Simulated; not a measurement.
Time series of an NVE run of CoSi (B20 type), cell Co32Si32, started from the crystal, held near 4 GPa [in the run: it stayed crystalline; density 6.70 g/cm³]. These are PBE (plane waves, PAW) values and carry that method's errors. Free energies are counted from the first row's. On the run's last frame a denser k-mesh moved the forces by 0.017 eV/Å rms, the static pressure by -0.02 GPa and the free energy by -2 meV/atom, which is about how far such values are converged.

| t (fs) | F − F0 (eV) | E_kin (eV) | P (GPa) |
|---|---|---|---|
| 0.0 | 0.000 | 2.459 | 3.95 |
| 56.0 | -0.243 | 2.701 | 3.87 |
| 112.0 | -0.102 | 2.561 | 4.22 |
| 168.0 | 0.011 | 2.448 | 3.89 |
| 224.0 | -0.089 | 2.546 | 3.85 |
| 280.0 | -0.041 | 2.501 | 4.14 |
| 336.0 | 0.088 | 2.371 | 4.05 |
| 392.0 | 0.259 | 2.201 | 4.05 |
| 448.0 | 0.152 | 2.307 | 4.28 |
| 504.0 | 0.237 | 2.222 | 4.43 |
| 560.0 | 0.091 | 2.368 | 3.85 |
| 616.0 | -0.270 | 2.728 | 3.90 |
| 672.0 | 0.056 | 2.402 | 4.25 |
| 728.0 | 0.072 | 2.387 | 3.81 |
| 784.0 | -0.052 | 2.511 | 4.06 |
| 840.0 | 0.250 | 2.210 | 4.25 |
| 896.0 | -0.020 | 2.478 | 3.83 |
| 952.0 | 0.014 | 2.445 | 4.10 |
| 1008.0 | 0.383 | 2.077 | 4.23 |
| 1064.0 | 0.238 | 2.222 | 3.95 |
| 1120.0 | -0.203 | 2.661 | 3.88 |
| 1176.0 | 0.248 | 2.211 | 4.40 |
| 1232.0 | 0.062 | 2.397 | 3.96 |
| 1288.0 | 0.156 | 2.303 | 3.99 |
| 1344.0 | 0.253 | 2.205 | 4.46 |
| 1400.0 | -0.084 | 2.542 | 3.98 |
| 1456.0 | 0.185 | 2.274 | 3.95 |
| 1512.0 | -0.011 | 2.469 | 4.28 |
| 1568.0 | 0.108 | 2.351 | 4.07 |
| 1624.0 | 0.187 | 2.272 | 4.00 |
| 1680.0 | 0.045 | 2.413 | 4.50 |
| 1736.0 | 0.000 | 2.458 | 3.89 |
| 1792.0 | 0.145 | 2.313 | 3.85 |
| 1848.0 | 0.116 | 2.342 | 4.31 |
| 1904.0 | -0.067 | 2.526 | 3.91 |
| 1960.0 | -0.149 | 2.607 | 3.81 |
| 2016.0 | 0.265 | 2.194 | 4.38 |
| 2072.0 | -0.242 | 2.700 | 3.94 |
| 2128.0 | -0.064 | 2.522 | 3.77 |
| 2184.0 | 0.183 | 2.276 | 4.18 |
| 2240.0 | 0.023 | 2.436 | 4.28 |
| 2296.0 | 0.043 | 2.415 | 3.82 |
| 2352.0 | 0.254 | 2.204 | 4.21 |
| 2408.0 | -0.044 | 2.503 | 4.35 |
| 2464.0 | 0.335 | 2.125 | 3.88 |
| 2520.0 | 0.122 | 2.337 | 4.10 |
| 2576.0 | 0.102 | 2.357 | 4.35 |
| 2632.0 | 0.452 | 2.008 | 4.07 |
| 2688.0 | 0.161 | 2.297 | 4.20 |
| 2744.0 | -0.207 | 2.665 | 3.95 |
| 2800.0 | 0.228 | 2.231 | 4.05 |
| 2856.0 | 0.382 | 2.078 | 4.44 |
| 2912.0 | 0.083 | 2.375 | 3.99 |
| 2968.0 | -0.131 | 2.589 | 3.84 |
| 3024.0 | 0.329 | 2.130 | 4.28 |

**Question.** Estimate the mean temperature and pressure of the run and judge its energy conservation.

**Answer.** With 3N − 3 = 189 degrees of freedom, T = 2⟨E_kin⟩/((3N − 3)k_B) = 300 K over all steps; mean pressure 4.05 ± 0.01 GPa; F + E_kin drifts by 0.00 meV/atom per ps, negligible against the kinetic energy.
